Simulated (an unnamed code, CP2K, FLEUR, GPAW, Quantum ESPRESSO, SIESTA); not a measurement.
## One structure in several programs: ZnS (P6_3mc, 8 atoms in the cell)

Self-consistent single point.

```
ZnS
1.0
    3.80895     0.00000     0.00000
   -1.90447     3.29865     0.00000
    0.00000     0.00000    12.45260
Zn S
4 4
Direct
  0.66667   0.33333   0.74993
  0.33333   0.66667   0.24993
  0.00000   0.00000   0.50000
  0.00000   0.00000   0.00000
  0.66667   0.33333   0.93773
  0.33333   0.66667   0.43773
  0.00000   0.00000   0.68734
  0.00000   0.00000   0.18734
```

All programs got the same cell, k-point mesh and kind of occupations (some realise fixed ones as a very narrow smearing) (in the unnamed code's words: kpoints.mp_grid.grid = 7 7 2; scf.occupations.method = fixed); potentials, basis and cutoffs are each program's usual ones.

| code | model | pressure (GPa) | largest force (eV/Å) | gap on the mesh (eV) | k-points | cutoff |
|---|---|---|---|---|---|---|
| SIESTA | GGA PBE, numerical atomic orbitals DZP, PseudoDojo PBE standard norm-conserving potentials (rewritten from UPF to PSML) | 0.78 | 0.026 | 2.596 | 53 | grid 350 Ry |
| Quantum ESPRESSO | PBE, GBRV 1.5 ultrasoft (PBE) pseudopotentials | 2.10 | 0.013 | 2.182 | 16 | 50 Ry |
| GPAW | PBE, GPAW PAW datasets PBE (gpaw-data 1.0.1) | 2.37 | 0.014 | 2.179 | 16 | 800 eV |
| FLEUR | PBE, all-electron FLAPW (FLEUR), scalar-relativistic valence | – | – | 2.187 | 16 | Kmax 4 1/bohr |
| CP2K | PBE, GPW, DZVP-MOLOPT-SR-GTH basis, GTH-PBE potentials (GTH_POTENTIALS) | 2.65 | 0.015 | 2.168 | 50 | grid 600 Ry |
| unnamed code | PBE, PAW files | 2.23 | 0.013 | 2.182 | 16 | 420 eV |

Size of the force on each atom (eV/Å): Sizes of forces hide their directions.

| code | Zn1 | Zn2 | Zn3 | Zn4 | S5 | S6 | S7 | S8 |
|---|---|---|---|---|---|---|---|---|
| SIESTA | 0.023 | 0.023 | 0.016 | 0.016 | 0.017 | 0.017 | 0.026 | 0.026 |
| Quantum ESPRESSO | 0.012 | 0.012 | 0.008 | 0.008 | 0.013 | 0.013 | 0.007 | 0.007 |
| GPAW | 0.012 | 0.012 | 0.008 | 0.008 | 0.014 | 0.014 | 0.007 | 0.007 |
| CP2K | 0.009 | 0.009 | 0.012 | 0.012 | 0.015 | 0.015 | 0.011 | 0.011 |
| unnamed code | 0.012 | 0.012 | 0.009 | 0.009 | 0.013 | 0.013 | 0.007 | 0.007 |

A dash marks a value that a program does not give, or that is left out as unsure.

Gaps are read on the mesh.

The spread over the programs that give each value: pressure within 1.87 GPa; largest force within 0.013 eV/Å; gap on the mesh within 0.428 eV.

The starting cell comes from a database of computed structures (which also holds hypothetical and non-ambient phases and stackings), without a prior relaxation at this level.

Task: Why do the programs differ, and what cannot be compared?

Result: Differences of this kind can come from the potentials, where these differ, and from what each basis and cutoff leave unconverged. The valence holds different numbers of electrons (SIESTA 104, Quantum ESPRESSO 104, GPAW 72, FLEUR 72, CP2K 72, the unnamed code 72). The zero of total energies and Fermi levels follows the potentials and each program's conventions, so they are not compared here. SIESTA and CP2K use small atom-centred bases, whose incompleteness enters pressures, forces and empty levels differently from a plane-wave cutoff. FLEUR treats all electrons, but the usual bases taken here (sphere radii, linearisation, local orbitals, empty states) were not tested for convergence, so the values are no reference for the others. The unnamed code's pressure is given at a fixed set of plane waves, as the other plane-wave codes print theirs; with its correction for the finite basis it is 2.31 GPa. The programs reduce the same mesh by symmetry to different extents, which changes the work and not the result. In the pressure, SIESTA (by 1.44) lies more than 1 GPa from the median of the plane-wave programs. In the gap, SIESTA (by 0.414) lies more than 0.12 eV from the median of the plane-wave programs.

Left out of this page: ABINIT (failed or unconverged).

Keys are those of the unnamed code.
